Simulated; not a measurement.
Lattice constant a (Å) of solids drawn from the class of intermetallic compounds, at two levels: r²SCAN (PAW), and HSE06 (plane waves, PAW).

| solid | r²SCAN | HSE06 | shift (%) |
|---|---|---|---|
| L1₂ (Cu3Au-type) Al3Sc | 4.086 | 4.093 | +0.17 |
| L1₂ (Cu3Au-type) Ni3Fe | 3.515 | 3.559 | +1.25 |
| CsCl-type PdIn | 3.267 | 3.270 | +0.09 |
| fluorite AuAl2 | 6.010 | 6.014 | +0.07 |
| L1₂ (Cu3Au-type) Ni3Al | 3.526 | 3.543 | +0.48 |
| B20 (FeSi-type) FeGe | 4.720 | 4.804 | +1.78 |
| fluorite PtAl2 | 5.904 | 5.905 | +0.02 |

The shifts run from +0.02 % to +1.78 %, with a median of +0.17 %.

HSE06 gives the larger printed value in all 7 rows. Its k-meshes are coarser, though (for PdIn 8×8×8, against 18×18×18 with r²SCAN), so shifts below 0.1 % are too small to settle which level gives the larger lattice constant.

The program's runs of these crystals have no spin polarisation, but for L1₂ (Cu3Au-type) Ni3Fe, L1₂ (Cu3Au-type) Ni3Al, B20 (FeSi-type) FeGe. A magnetic state wasn't tried for L1₂ (Cu3Au-type) Al3Sc, CsCl-type PdIn, fluorite PtAl2 with meta-GGA or hybrid levels, which favour moments.

Density-functional runs with spin start from parallel moments for L1₂ (Cu3Au-type) Ni3Fe, parallel moments for L1₂ (Cu3Au-type) Ni3Al, parallel moments for B20 (FeSi-type) FeGe.

Spin–orbit coupling is left out, also for the solids with elements from indium on (CsCl-type PdIn, fluorite AuAl2, fluorite PtAl2); its size isn't shown.

The program's density-functional and Hartree–Fock values are scalar-relativistic unless marked +SOC, with PAW data made under PBE.
